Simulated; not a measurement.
# Response to strain in Ca

Consider Ca in the fcc (Cu type) structure (space group Fm-3m, No. 225; relaxed with 0.1 eV smearing).

```xyz
1
Lattice="0.0000 2.7279 2.7279 2.7279 0.0000 2.7279 2.7279 2.7279 0.0000" Properties=species:S:1:pos:R:3 pbc="T T T"
Ca     0.0000     0.0000     0.0000
```

Cartesian axes are those of the cell as printed.

Strains are applied to the cell and any free atomic positions relax; under biaxial strain the out-of-plane vector relaxes too.

All numbers come from PBEsol, without spin-orbit coupling.

Notes on the quantities. energy relative to the base: free energy F.

```tsv
biaxial strain, plane normal [111], relaxed out of plane (%)	energy relative to the base (meV/atom)
0	0.0
0.42	0.2
0.83	0.7
1.25	1.7
1.67	?
2.08	4.6
2.5	6.5
```

Q: Fit ΔE = Aε² + Bε³ (ε in %) to the rows shown and predict the withheld row.

A: Least squares on the printed values gives A = 1.13 and B = -0.034 meV/atom (largest residual 0.1 meV/atom); this predicts 3.0 meV/atom, and the run gives 3.0 meV/atom, in agreement.

No phonon test of stability was made.
